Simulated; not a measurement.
Take HfC in the rock salt structure (space group Fm-3m, No. 225; relaxed with 0.1 eV smearing) as the base.

```
CELL_PARAMETERS angstrom
      0.00000     2.32565     2.32565
      2.32565     0.00000     2.32565
      2.32565     2.32565     0.00000
ATOMIC_POSITIONS crystal
  Hf 0.00000 0.00000 0.00000
  C  0.50000 0.50000 0.50000
```

Cartesian axes are those of the cell as printed.

Method: Kohn–Sham DFT with the PBE functional, run with PAW and 420 eV plane waves, no spin-orbit coupling.

Perturbation: tensor shear ε_xy = +2.00 % (engineering shear γ = 0.0400); the atoms relax in the strained cell.

**Question.** Estimate the effect on the stress and energy relative to the base.

**Answer.** The stress (xx, yy, zz, yz, xz, xy; compression positive) is (0.2, 0.2, 0.0, 0.0, 0.0, -6.8) GPa; the energy grows by 11 meV/atom.

No phonon test of stability was made. All final runs are without spin polarisation.
